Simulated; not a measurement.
## Hf, thickness series

Consider Hf in the hcp (Mg type) structure (space group P6_3/mmc, No. 194).

```
CELL_PARAMETERS angstrom
      3.19791     0.00000     0.00000
     -1.59896     2.76947     0.00000
      0.00000     0.00000     5.04735
ATOMIC_POSITIONS crystal
  Hf 0.33333 0.66667 0.75000
  Hf 0.66667 0.33333 0.25000
```

Cartesian axes are those of the cell as printed.

Free-standing slabs (1 atom(s) a layer) normal to the z axis with 15 Å of vacuum; in-plane cell held at bulk.

Calculations: r2SCAN, no SOC.

Notes on the quantities. excess energy per area of both faces: slab less bulk energy over the cell's area: twice a surface energy; uncertain by up to 0.1 J/m².

```csv
variant,thickness between the outermost nuclei,shortest interatomic distance,excess energy per area of both faces
base,–,3.127 Å,–
1 layer,–,3.198 Å,–
2 layers,2.26 Å,___,___
3 layers,4.86 Å,3.051 Å,4.02 J/m²
4 layers,7.37 Å,2.990 Å,3.9 J/m²
5 layers,9.88 Å,3.002 Å,3.9 J/m²
6 layers,12.43 Å,3.002 Å,3.9 J/m²
7 layers,14.95 Å,3.003 Å,3.9 J/m²
```

Complete the table.


- 2 layers, shortest interatomic distance: 2.919 Å
- 2 layers, excess energy per area of both faces: 3.70 J/m²

Slab and bulk use different k-meshes, which limits the precision of the excess energy. No phonon test of stability was made. All final runs are without spin polarisation.
